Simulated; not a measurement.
System: TeO2 (Pbca, No. 61). Method: PBE (plane waves, PAW).

Settings: plane-wave cutoff 500 eV, 6×6×4 k mesh (along the axes of the cell as run), gaussian smearing 0.02 eV, scalar-relativistic PAW data made under PBE.

Cell (relaxed at this level):

```
O2Te
1.0
    5.63746     0.00000     0.00000
    0.00000     5.75610     0.00000
    0.00000     0.00000    12.39308
Te O
8 16
Direct
  0.03194   0.37999   0.11539
  0.46806   0.87999   0.11539
  0.53194   0.12001   0.88461
  0.53194   0.37999   0.38461
  0.46806   0.62001   0.61539
  0.03194   0.12001   0.61539
  0.96806   0.87999   0.38461
  0.96806   0.62001   0.88461
  0.64367   0.16167   0.03006
  0.85633   0.66167   0.03006
  0.14367   0.33833   0.96994
  0.14367   0.16167   0.46994
  0.85633   0.83833   0.53006
  0.64367   0.33833   0.53006
  0.35633   0.66167   0.46994
  0.35633   0.83833   0.96994
  0.22390   0.08857   0.16694
  0.27610   0.58857   0.16694
  0.72390   0.41143   0.83306
  0.72390   0.08857   0.33306
  0.27610   0.91143   0.66694
  0.22390   0.41143   0.66694
  0.77610   0.58857   0.33306
  0.77610   0.91143   0.83306
```

Predict the band gap.


- band gap = 2.31 eV (on the SCF k mesh)

Note: the volume lies 9 % above that of the published cell.

Spin–orbit coupling is not included.

Computed values are for the static lattice.
